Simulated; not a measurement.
Consider a (110) superlattice of 3 layers of GaP and 1 of BeTe (both in the zinc blende type), in-plane lattice that of BeTe; the cell holds Ga3P3Be1Te1.

Level of theory: PBE (plane waves to 420 eV, PAW). Spin–orbit coupling is left out; with elements this heavy it can move edges by tenths of an eV. Its k-point mesh 6×4×3, Fermi–Dirac width 0.01 eV.

### Question
Predict its period and gap.

### Answer
period: 7.75 Å
in-plane lattice vector: 4.005 Å
in-plane strain of bulk GaP held on this lattice: +2.87 %
PBE gap of the superlattice over the mesh and listed points off it: 1.02 eV
